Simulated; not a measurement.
We consider rock-salt ZnO (high-pressure phase), described by PBE-D4 (plane waves, PAW).

Numerical settings: plane-wave cutoff 520 eV, 14×14×14 k mesh, Fermi–Dirac smearing 0.01 eV, scalar-relativistic PAW data made under PBE.

Computed points:

```tsv
V (Å³/atom)	E − E_lowest (meV/atom)
9.298	21.97
9.496	9.39
9.694	2.26
9.892	0.00
10.089	2.10
10.287	8.11
10.485	17.62
```

Estimate the bulk modulus and its pressure derivative from these points.

V0 = 9.892 Å³/atom, B0 = 176 GPa, B′ = 4.5 (fit to the energies at full precision).

Note: the relaxation could not lower the start's symmetry, so the cell can be a saddle point above a distorted one.

Computed values are for the static lattice.
